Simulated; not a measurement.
Cost and result by functional for the surface energy of the (10-11) surface of hexagonal (lonsdaleite) Si in its 1x1 cell, outermost plane spacing 0.61 Å in the ideal cut, in the program (plane waves, PAW). Single points on the PBE structure, on one kind of machine; costs are rough ratios of the slab run's core time (references not counted) to the cheapest single point. r2SCAN's cost holds its higher cutoff (500 against 420 eV). Differences are taken against r2SCAN for comparison alone: no measured value is at hand, so the table doesn't rank accuracy.

Set-up: 18 atoms, 12.4 Å thick at the start; mesh 7x4x1; 0.025 eV smearing; dipole correction on; all atoms relaxed; held to the part of the start's symmetry that mesh and held atoms allow; no spin (no spin-polarised run to compare, though such a face may carry moments), no spin-orbit, no U. The slab shows no gap on its mesh. These notes are the PBE run's.

```csv
functional,relative cost,surface energy (J/m²),less r2SCAN (J/m²)
PBEsol,1,1.58,-0.14
LDA,1,1.64,-0.07
RPBE,1,1.41,-0.31
r2SCAN,2,1.71,0.00
PBE (the relaxed run's value),–,1.49,-0.22
```

The values span 0.31 J/m², while the single points' costs differ by a factor of roughly 2. Differences are of unrounded values.

The program is a quantum-chemistry and plane-wave code.
